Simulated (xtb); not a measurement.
xtb 6.7.1, GFN2-xTB: Zr(Cp)2(Me)2 triplet ([CH3][Zr+2][CH3].c1cc[cH-]c1.c1cc[cH-]c1), charge 0, multiplicity 3, 29 atoms. The geometry is a generated start, not checked to be a minimum at this level.

- method = GFN2-xTB
- --acc = 1 (default)
- --etemp (K) = 300 (default)
- detailed input (--input) = none: ANC optimiser, Lindh (1995) Hessian, microcycle=20, maxdispl=1.0, hlow=0.01 (default)
- basis functions = 74
- valence electrons = 68

```xyz
29

Zr     0.2118     0.0957     0.0843
C     -0.5611    -1.4905     1.9221
C     -1.5456    -1.5530     0.9140
C     -2.1835    -0.2954     0.8479
C     -1.5904     0.5458     1.8119
C     -0.5904    -0.1946     2.4800
H      0.0145    -2.3274     2.2976
H     -1.8499    -2.4530     0.3903
H     -3.0676    -0.0591     0.2656
H     -1.9349     1.5360     2.0877
H     -0.0204     0.1392     3.3383
C     -1.0276    -0.6778    -2.0168
C      0.2858    -1.1826    -2.1027
C      1.1615    -0.0822    -2.2643
C      0.3889     1.0952    -2.2520
C     -0.9648     0.7293    -2.0796
H     -1.9344    -1.2699    -2.0366
H      0.5615    -2.2275    -2.1939
H      2.2200    -0.1411    -2.4849
H      0.7539     2.0940    -2.4590
H     -1.8134     1.4023    -2.1458
C      0.8298     2.1694     0.6070
H      0.9920     2.3155     1.6878
H      0.0423     2.8836     0.3016
H      1.7601     2.4803     0.1060
C      2.1936    -0.7548     0.6455
H      2.1996    -1.8445     0.4697
H      2.4366    -0.5979     1.7070
H      3.0319    -0.3351     0.0713
```

Charge 0 and multiplicity 3 are set for this test and not shown to be the ground state. GFN-xTB has no spin term: --uhf 2 sets the occupations alone.

The structure is relaxed from this start with --opt LEVEL for the levels crude, sloppy, loose, lax, normal, tight, vtight, extreme, once each. Up to the end of the extreme run atoms move by at most 0.23 Å along an axis.

Problem. What is the loosest level that ends within 5 meV of the extreme run, and how many cycles does it take?

Solution. sloppy: 6 cycles against 44, ending 2.3 meV above.

```tsv
level	cycles	energy above the extreme run (meV)	gradient norm (eV/Å)
crude	4	8.0	0.18
sloppy	6	2.3	0.081
loose	7	1.3	0.069
lax	8	0.76	0.054
normal	10	0.27	0.017
tight	14	0.19	0.0061
vtight	36	0.018	0.0015
extreme	44	—	0.0015
```
